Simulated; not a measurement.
Partial pair distribution functions of a relaxed model of amorphous silicon oxide (Si₂₄O₄₇), broadened by 0.06 Å; density 2.32 g/cm³. Level of theory: PBE, scalar-relativistic without spin-orbit coupling (plane waves to 420 eV, PAW). The usual formal charges leave 2 electrons over, so the level spacing at the Fermi energy parts defect or band states and needn't be the band gap.

It comes from a melt-quench run on a machine-learned potential (CHGNet), relaxed afterwards by DFT. O atoms were pushed apart under 1.9 Å during the dynamics, to hinder bonds among them. The hot cell started wider than the set density and was brought back towards it in steps. It is the lowest in DFT energy of 8 quenches. It is a model cell: composition and starting density were chosen by hand, and all elements were melted together. No dispersion term was used. A short ab initio anneal came between quench and relaxation. Its density started from a set value of 2.32 and ended at 2.32 g/cm³. The quench (nominally 590 K/ps over its main leg) was far faster than any real one, so the model tends to hold more defects than a real film. A cell of this size samples the disorder only roughly. The volume was held where the preparation left it and the shape relaxed, at a PBE pressure of 1.9 GPa. Stress components on the final sampling reach 2.2 GPa. Cycles of charging lowered its energy after that relaxation.

| r (Å) | g Si-O | g Si-Si | g O-O |
|---|---|---|---|
| 1.40 | 0.02 | 0.00 | 0.00 |
| 1.50 | 2.00 | 0.00 | 0.00 |
| 1.60 | 14.95 | 0.00 | 0.00 |
| 1.70 | 8.20 | 0.00 | 0.00 |
| 1.80 | 0.34 | 0.00 | 0.00 |
| 1.90 | 0.00 | 0.00 | 0.00 |
| 2.00 | 0.00 | 0.00 | 0.00 |
| 2.10 | 0.00 | 0.00 | 0.00 |
| 2.20 | 0.00 | 0.00 | 0.00 |
| 2.30 | 0.00 | 0.00 | 0.00 |
| 2.40 | 0.00 | 0.00 | 0.05 |
| 2.50 | 0.00 | 0.00 | 1.34 |
| 2.60 | 0.00 | 0.01 | 5.84 |
| 2.70 | 0.04 | 0.32 | 5.52 |
| 2.80 | 0.05 | 1.82 | 1.92 |
| 2.90 | 0.10 | 3.06 | 0.61 |
| 3.00 | 0.40 | 3.38 | 0.56 |
| 3.10 | 0.66 | 3.84 | 0.50 |
| 3.20 | 0.70 | 1.93 | 0.56 |
| 3.30 | 0.54 | 0.28 | 0.58 |
| 3.40 | 0.93 | 0.13 | 0.51 |
| 3.50 | 1.46 | 0.10 | 0.44 |
| 3.60 | 1.40 | 0.10 | 0.45 |
| 3.70 | 1.07 | 0.10 | 0.57 |
| 3.80 | 1.36 | 0.02 | 0.77 |
| 3.90 | 1.65 | 0.35 | 0.65 |
| 4.00 | 1.72 | 0.86 | 0.61 |
| 4.10 | 1.78 | 0.97 | 0.53 |
| 4.20 | 1.86 | 0.98 | 0.74 |
| 4.30 | 1.32 | 1.05 | 1.01 |
| 4.40 | 0.97 | 1.02 | 1.03 |
| 4.50 | 0.63 | 1.02 | 0.98 |
| 4.60 | 0.65 | 0.81 | 1.06 |
| 4.70 | 0.83 | 1.04 | 1.20 |
| 4.80 | 0.62 | 1.32 | 1.39 |
| 4.90 | 0.46 | 1.39 | 1.59 |

Within 1.88 Å each Si has 3.92 O neighbours on average.
